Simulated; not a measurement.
SnSe2: stacking variants

Start from SnSe₂ in the CdI2 type structure (space group P-3m1, No. 164; a = 3.794 Å, c = 5.744 Å; layered, stacked along the Cartesian z axis).

Each stacking is fully relaxed; shifts [u, v] are in units of the layer's in-plane vectors (at 120° in hexagonal layers), while a₁, a₂ are such vectors taken at 60°. In the first layer, the Se atoms facing the next layer are offset in plane from Sn by (a₁+a₂)/3.

All numbers come from PBEsol-D3(BJ), PAW, 420 eV (no SOC).

Candidates:
(a) two layers a cell, second turned by 180° and shifted by [0, 0], start P6_3/mmc
(b) one layer a cell, next layer shifted by (a₁+a₂)/3, start R-3m
(c) one layer a cell, next layer shifted by 2(a₁+a₂)/3, start R-3m

Base values:

| Quantity | Value |
|---|---|
| Volume per atom | 23.86 Å³ |

Question: Order them by volume per atom, lowest first.

Answer: (b) one layer a cell, next layer shifted by (a₁+a₂)/3, start R-3m (24.16 Å³), (c) one layer a cell, next layer shifted by 2(a₁+a₂)/3, start R-3m (26.94 Å³), (a) two layers a cell, second turned by 180° and shifted by [0, 0], start P6_3/mmc (27.30 Å³)

Whether these cells are dynamically stable was not tested. All final runs are without spin polarisation.
